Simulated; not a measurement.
A periodic model of molten Si₇₂O₁₅₀H₁₂: The frame is taken from the liquid, at a set temperature of 3200 K (mean kinetic temperature of the stretch 3248 K), run with the CHGNet potential and a short-range wall. O atoms were pushed apart under 1.9 Å during the dynamics, to hinder bonds among them. The volume is set by the preparation, not predicted. It is a model cell: composition and starting density were chosen by hand, and all elements were melted together. Levels lie close to the Fermi energy in this frame, and no moments were tried. The stretch lasted under a few ps.

```yaml
crystal:
  lattice:
    - [15.08252, 0.00000, 0.00000]
    - [0.00000, 15.08252, 0.00000]
    - [0.00000, 0.00000, 15.08252]
  atoms:
    - { symbol: Si, position: [0.61266, 0.51623, 0.59418] }
    - { symbol: Si, position: [0.79114, 0.01855, 0.83583] }
    - { symbol: Si, position: [0.91282, 0.62549, 0.76121] }
    - { symbol: Si, position: [0.20831, 0.64408, 0.01971] }
    - { symbol: Si, position: [0.28512, 0.73585, 0.63161] }
    - { symbol: Si, position: [0.98991, 0.52226, 0.60806] }
    - { symbol: Si, position: [0.99729, 0.81952, 0.45370] }
    - { symbol: Si, position: [0.15589, 0.45614, 0.52983] }
    - { symbol: Si, position: [0.62785, 0.80002, 0.57891] }
    - { symbol: Si, position: [0.76057, 0.48592, 0.49848] }
    - { symbol: Si, position: [0.32921, 0.81081, 0.03661] }
    - { symbol: Si, position: [0.78500, 0.90310, 0.16820] }
    - { symbol: Si, position: [0.31028, 0.51599, 0.36879] }
    - { symbol: Si, position: [0.46651, 0.27726, 0.12544] }
    - { symbol: Si, position: [0.65978, 0.18240, 0.89834] }
    - { symbol: Si, position: [0.01971, 0.86096, 0.66168] }
    - { symbol: Si, position: [0.71533, 0.56287, 0.77897] }
    - { symbol: Si, position: [0.96459, 0.45256, 0.88943] }
    - { symbol: Si, position: [0.16161, 0.04533, 0.44304] }
    - { symbol: Si, position: [0.69423, 0.19883, 0.27900] }
    - { symbol: Si, position: [0.15851, 0.52638, 0.84674] }
    - { symbol: Si, position: [0.38708, 0.90804, 0.20164] }
    - { symbol: Si, position: [0.27059, 0.30519, 0.06225] }
    - { symbol: Si, position: [0.47232, 0.66480, 0.64228] }
    - { symbol: Si, position: [0.90526, 0.08048, 0.95454] }
    - { symbol: Si, position: [0.71960, 0.48765, 0.14464] }
    - { symbol: Si, position: [0.49588, 0.92951, 0.02782] }
    - { symbol: Si, position: [0.15318, 0.18360, 0.80249] }
    - { symbol: Si, position: [0.93448, 0.02607, 0.16167] }
    - { symbol: Si, position: [0.56308, 0.65730, 0.10638] }
    - { symbol: Si, position: [0.96888, 0.36452, 0.47594] }
    - { symbol: Si, position: [0.52659, 0.46633, 0.13463] }
    - { symbol: Si, position: [0.40075, 0.95944, 0.51867] }
    - { symbol: Si, position: [0.49844, 0.20848, 0.32206] }
    - { symbol: Si, position: [0.78153, 0.72761, 0.27475] }
    - { symbol: Si, position: [0.77196, 0.02439, 0.35706] }
    - { symbol: Si, position: [0.14347, 0.47585, 0.05041] }
    - { symbol: Si, position: [0.20023, 0.83941, 0.46754] }
    - { symbol: Si, position: [0.69453, 0.67619, 0.95904] }
    - { symbol: Si, position: [0.82206, 0.50952, 0.28767] }
    - { symbol: Si, position: [0.06838, 0.80574, 0.99120] }
    - { symbol: Si, position: [0.05795, 0.34510, 0.30768] }
    - { symbol: Si, position: [0.11188, 0.94765, 0.11619] }
    - { symbol: Si, position: [0.30075, 0.23568, 0.87705] }
    - { symbol: Si, position: [0.79480, 0.75867, 0.46950] }
    - { symbol: Si, position: [0.63058, 0.84411, 0.02973] }
    - { symbol: Si, position: [0.20325, 0.86250, 0.85792] }
    - { symbol: Si, position: [0.46677, 0.64703, 0.32889] }
    - { symbol: Si, position: [0.50573, 0.33967, 0.48333] }
    - { symbol: Si, position: [0.77518, 0.42821, 0.90347] }
    - { symbol: Si, position: [0.00112, 0.43339, 0.19783] }
    - { symbol: Si, position: [0.46942, 0.04326, 0.67857] }
    - { symbol: Si, position: [0.49693, 0.47890, 0.36030] }
    - { symbol: Si, position: [0.70820, 0.95267, 0.49851] }
    - { symbol: Si, position: [0.68783, 0.33163, 0.03838] }
    - { symbol: Si, position: [0.95929, 0.25115, 0.87087] }
    - { symbol: Si, position: [0.89604, 0.72986, 0.93097] }
    - { symbol: Si, position: [0.94802, 0.01862, 0.78408] }
    - { symbol: Si, position: [0.32549, 0.90887, 0.70351] }
    - { symbol: Si, position: [0.79095, 0.27189, 0.77136] }
    - { symbol: Si, position: [0.39665, 0.82716, 0.39362] }
    - { symbol: Si, position: [0.21464, 0.35052, 0.72746] }
    - { symbol: Si, position: [0.45575, 0.41013, 0.65265] }
    - { symbol: Si, position: [0.45984, 0.54072, 0.80024] }
    - { symbol: Si, position: [0.13914, 0.69990, 0.75338] }
    - { symbol: Si, position: [0.50314, 0.22720, 0.64916] }
    - { symbol: Si, position: [0.64691, 0.96261, 0.69214] }
    - { symbol: Si, position: [0.10413, 0.04023, 0.65314] }
    - { symbol: Si, position: [0.33672, 0.05162, 0.34779] }
    - { symbol: Si, position: [0.97586, 0.00023, 0.36116] }
    - { symbol: Si, position: [0.80334, 0.29916, 0.54442] }
    - { symbol: Si, position: [0.47483, 0.12099, 0.96653] }
    - { symbol: O, position: [0.56141, 0.40504, 0.42694] }
    - { symbol: O, position: [0.98691, 0.30549, 0.36957] }
    - { symbol: O, position: [0.87718, 0.03054, 0.42472] }
    - { symbol: O, position: [0.34591, 0.99995, 0.44350] }
    - { symbol: O, position: [0.42051, 0.12251, 0.37350] }
    - { symbol: O, position: [0.38137, 0.68984, 0.60772] }
    - { symbol: O, position: [0.64479, 0.54657, 0.69740] }
    - { symbol: O, position: [0.97015, 0.35625, 0.86492] }
    - { symbol: O, position: [0.08907, 0.00988, 0.36531] }
    - { symbol: O, position: [0.91593, 0.75075, 0.47139] }
    - { symbol: O, position: [0.10289, 0.78433, 0.45926] }
    - { symbol: O, position: [0.19747, 0.93732, 0.44203] }
    - { symbol: O, position: [0.68919, 0.22389, 0.99643] }
    - { symbol: O, position: [0.24288, 0.50098, 0.47644] }
    - { symbol: O, position: [0.22570, 0.57687, 0.91185] }
    - { symbol: O, position: [0.82377, 0.62141, 0.28299] }
    - { symbol: O, position: [0.47450, 0.39152, 0.09566] }
    - { symbol: O, position: [0.83347, 0.98310, 0.92292] }
    - { symbol: O, position: [0.42081, 0.14462, 0.69279] }
    - { symbol: O, position: [0.93629, 0.70471, 0.81912] }
    - { symbol: O, position: [0.93242, 0.06849, 0.05614] }
    - { symbol: O, position: [0.60692, 0.93986, 0.03211] }
    - { symbol: O, position: [0.95576, 0.43327, 0.65917] }
    - { symbol: O, position: [0.50799, 0.56781, 0.57847] }
    - { symbol: O, position: [0.66734, 0.65836, 0.83807] }
    - { symbol: O, position: [0.27315, 0.83042, 0.93643] }
    - { symbol: O, position: [0.97772, 0.74377, 0.98931] }
    - { symbol: O, position: [0.75077, 0.11637, 0.32983] }
    - { symbol: O, position: [0.40116, 0.50648, 0.88626] }
    - { symbol: O, position: [0.50993, 0.23606, 0.53141] }
    - { symbol: O, position: [0.57403, 0.04069, 0.73849] }
    - { symbol: O, position: [0.10703, 0.52780, 0.58460] }
    - { symbol: O, position: [0.06588, 0.49693, 0.91468] }
    - { symbol: O, position: [0.85952, 0.06343, 0.76826] }
    - { symbol: O, position: [0.21619, 0.95887, 0.10765] }
    - { symbol: O, position: [0.97669, 0.03544, 0.88632] }
    - { symbol: O, position: [0.23562, 0.21429, 0.09612] }
    - { symbol: O, position: [0.97429, 0.91620, 0.75650] }
    - { symbol: O, position: [0.49658, 0.20964, 0.21977] }
    - { symbol: O, position: [0.42358, 0.84575, 0.00052] }
    - { symbol: O, position: [0.96224, 0.48167, 0.49156] }
    - { symbol: O, position: [0.54496, 0.44200, 0.24024] }
    - { symbol: O, position: [0.73339, 0.10454, 0.86096] }
    - { symbol: O, position: [0.30283, 0.69720, 0.05069] }
    - { symbol: O, position: [0.81714, 0.53416, 0.10446] }
    - { symbol: O, position: [0.79563, 0.87596, 0.47326] }
    - { symbol: O, position: [0.48013, 0.88314, 0.46487] }
    - { symbol: O, position: [0.49805, 0.56337, 0.11769] }
    - { symbol: O, position: [0.31982, 0.99742, 0.24930] }
    - { symbol: O, position: [0.23422, 0.78986, 0.55148] }
    - { symbol: O, position: [0.44339, 0.73243, 0.39923] }
    - { symbol: O, position: [0.76303, 0.39705, 0.53378] }
    - { symbol: O, position: [0.53495, 0.74571, 0.61234] }
    - { symbol: O, position: [0.60587, 0.15248, 0.32759] }
    - { symbol: O, position: [0.46259, 0.93431, 0.13821] }
    - { symbol: O, position: [0.44917, 0.47013, 0.73231] }
    - { symbol: O, position: [0.05841, 0.46375, 0.30052] }
    - { symbol: O, position: [0.03237, 0.32148, 0.20097] }
    - { symbol: O, position: [0.04383, 0.48856, 0.10598] }
    - { symbol: O, position: [0.10473, 0.36601, 0.48438] }
    - { symbol: O, position: [0.60094, 0.18261, 0.67209] }
    - { symbol: O, position: [0.98143, 0.89212, 0.38304] }
    - { symbol: O, position: [0.76565, 0.96150, 0.24745] }
    - { symbol: O, position: [0.12743, 0.70511, 0.99525] }
    - { symbol: O, position: [0.45265, 0.64159, 0.75458] }
    - { symbol: O, position: [0.74871, 0.52034, 0.86437] }
    - { symbol: O, position: [0.90926, 0.46806, 0.24130] }
    - { symbol: O, position: [0.10134, 0.88051, 0.91940] }
    - { symbol: O, position: [0.05989, 0.86273, 0.08379] }
    - { symbol: O, position: [0.92409, 0.06860, 0.25738] }
    - { symbol: O, position: [0.62415, 0.44817, 0.09216] }
    - { symbol: O, position: [0.32538, 0.80458, 0.71396] }
    - { symbol: O, position: [0.55350, 0.15266, 0.91435] }
    - { symbol: O, position: [0.53532, 0.57492, 0.35788] }
    - { symbol: O, position: [0.70147, 0.20704, 0.18280] }
    - { symbol: O, position: [0.24670, 0.10653, 0.40151] }
    - { symbol: O, position: [0.46941, 0.20192, 0.05119] }
    - { symbol: O, position: [0.00005, 0.06973, 0.68009] }
    - { symbol: O, position: [0.73725, 0.76709, 0.56306] }
    - { symbol: O, position: [0.18943, 0.56020, 0.07987] }
    - { symbol: O, position: [0.20982, 0.40014, 0.63123] }
    - { symbol: O, position: [0.23380, 0.50131, 0.28520] }
    - { symbol: O, position: [0.78131, 0.28462, 0.65324] }
    - { symbol: O, position: [0.42784, 0.95794, 0.72042] }
    - { symbol: O, position: [0.86508, 0.83282, 0.91143] }
    - { symbol: O, position: [0.79433, 0.48055, 0.39604] }
    - { symbol: O, position: [0.89469, 0.18551, 0.94315] }
    - { symbol: O, position: [0.24358, 0.94357, 0.78950] }
    - { symbol: O, position: [0.92298, 0.52901, 0.81316] }
    - { symbol: O, position: [0.22167, 0.14888, 0.88001] }
    - { symbol: O, position: [0.96163, 0.88820, 0.57131] }
    - { symbol: O, position: [0.96109, 0.62379, 0.65734] }
    - { symbol: O, position: [0.74490, 0.36249, 0.12106] }
    - { symbol: O, position: [0.89457, 0.24089, 0.77408] }
    - { symbol: O, position: [0.33665, 0.29957, 0.14106] }
    - { symbol: O, position: [0.46212, 0.29014, 0.39406] }
    - { symbol: O, position: [0.34794, 0.82623, 0.13865] }
    - { symbol: O, position: [0.12631, 0.93555, 0.64809] }
    - { symbol: O, position: [0.88491, 0.93685, 0.11508] }
    - { symbol: O, position: [0.14910, 0.08581, 0.73547] }
    - { symbol: O, position: [0.68781, 0.39282, 0.95386] }
    - { symbol: O, position: [0.46795, 0.02510, 0.57930] }
    - { symbol: O, position: [0.70050, 0.85176, 0.12664] }
    - { symbol: O, position: [0.62646, 0.86965, 0.67433] }
    - { symbol: O, position: [0.50907, 0.67567, 0.23328] }
    - { symbol: O, position: [0.15308, 0.31608, 0.32765] }
    - { symbol: O, position: [0.32246, 0.92629, 0.58496] }
    - { symbol: O, position: [0.90444, 0.28318, 0.51420] }
    - { symbol: O, position: [0.31141, 0.30234, 0.77753] }
    - { symbol: O, position: [0.65740, 0.78313, 0.95037] }
    - { symbol: O, position: [0.67697, 0.02272, 0.59543] }
    - { symbol: O, position: [0.36969, 0.61173, 0.35078] }
    - { symbol: O, position: [0.54194, 0.78103, 0.07670] }
    - { symbol: O, position: [0.72151, 0.48430, 0.25184] }
    - { symbol: O, position: [0.67564, 0.55072, 0.51714] }
    - { symbol: O, position: [0.30038, 0.82800, 0.40301] }
    - { symbol: O, position: [0.72946, 0.95232, 0.77389] }
    - { symbol: O, position: [0.19127, 0.38736, 0.08552] }
    - { symbol: O, position: [0.80737, 0.66830, 0.97015] }
    - { symbol: O, position: [0.40877, 0.44230, 0.39622] }
    - { symbol: O, position: [0.72564, 0.29872, 0.31251] }
    - { symbol: O, position: [0.38175, 0.16811, 0.90820] }
    - { symbol: O, position: [0.87120, 0.44266, 0.95091] }
    - { symbol: O, position: [0.58222, 0.41426, 0.61388] }
    - { symbol: O, position: [0.27012, 0.30831, 0.95437] }
    - { symbol: O, position: [0.81608, 0.60806, 0.73043] }
    - { symbol: O, position: [0.07074, 0.76139, 0.68515] }
    - { symbol: O, position: [0.69015, 0.97073, 0.38614] }
    - { symbol: O, position: [0.41712, 0.40105, 0.55656] }
    - { symbol: O, position: [0.17144, 0.76082, 0.83063] }
    - { symbol: O, position: [0.16854, 0.41892, 0.79172] }
    - { symbol: O, position: [0.54889, 0.54289, 0.84901] }
    - { symbol: O, position: [0.21510, 0.67336, 0.67853] }
    - { symbol: O, position: [0.40604, 0.84537, 0.28879] }
    - { symbol: O, position: [0.82425, 0.79538, 0.22865] }
    - { symbol: O, position: [0.68943, 0.25475, 0.81847] }
    - { symbol: O, position: [0.50413, 0.31740, 0.69725] }
    - { symbol: O, position: [0.74670, 0.22546, 0.50108] }
    - { symbol: O, position: [0.80155, 0.37710, 0.81399] }
    - { symbol: O, position: [0.64047, 0.86558, 0.50870] }
    - { symbol: O, position: [0.72577, 0.74894, 0.39150] }
    - { symbol: O, position: [0.05893, 0.21356, 0.86693] }
    - { symbol: O, position: [0.14170, 0.06273, 0.54920] }
    - { symbol: O, position: [0.04779, 0.00134, 0.17835] }
    - { symbol: O, position: [0.84772, 0.53590, 0.58127] }
    - { symbol: O, position: [0.70612, 0.67491, 0.20640] }
    - { symbol: O, position: [0.44073, 0.01324, 0.98380] }
    - { symbol: O, position: [0.60145, 0.62837, 0.01079] }
    - { symbol: O, position: [0.13716, 0.25494, 0.71159] }
    - { symbol: O, position: [0.13340, 0.60351, 0.77076] }
    - { symbol: H, position: [0.77510, 0.17431, 0.53478] }
    - { symbol: H, position: [0.64533, 0.65994, 0.20904] }
    - { symbol: H, position: [0.85096, 0.90616, 0.48905] }
    - { symbol: H, position: [0.82327, 0.52490, 0.03691] }
    - { symbol: H, position: [0.56216, 0.60108, 0.86970] }
    - { symbol: H, position: [0.75154, 0.35785, 0.32019] }
    - { symbol: H, position: [0.75087, 0.25249, 0.15965] }
    - { symbol: H, position: [0.91522, 0.84815, 0.87323] }
    - { symbol: H, position: [0.34277, 0.53928, 0.89016] }
    - { symbol: H, position: [0.92518, 0.46734, 0.71436] }
    - { symbol: H, position: [0.13744, 0.28609, 0.40868] }
    - { symbol: H, position: [0.17905, 0.54313, 0.30421] }
```

Level of theory: PBE, scalar-relativistic without spin-orbit coupling (plane waves to 420 eV, PAW). Sampling: the zone centre alone; Fermi-Dirac width 0.1 eV; no spin polarisation. One k-point is coarse where levels lie close to the Fermi energy, as here: forces can move by some tenths of an eV/Å on a denser mesh.

What static pressure (without the ions' kinetic part) does the frame have on this sampling and cutoff?

-14.4 kbar

Which atoms bear the largest forces, and how large is the r.m.s. force component?

Si35 (16.63 eV/Å along [-0.48, -0.80, 0.36]), O207 (13.35 eV/Å along [0.43, 0.79, -0.44]), Si10 (11.09 eV/Å along [0.46, 0.88, -0.08]), Si46 (10.84 eV/Å along [0.22, -0.79, 0.57]), Si20 (10.63 eV/Å along [-0.03, 0.01, 1.00]), Si67 (10.43 eV/Å along [0.25, 0.91, 0.34]), O222 (10.12 eV/Å along [-0.28, -0.86, 0.43]), O188 (10.04 eV/Å along [-0.96, -0.10, 0.26]). The r.m.s. component is 2.78 eV/Å.
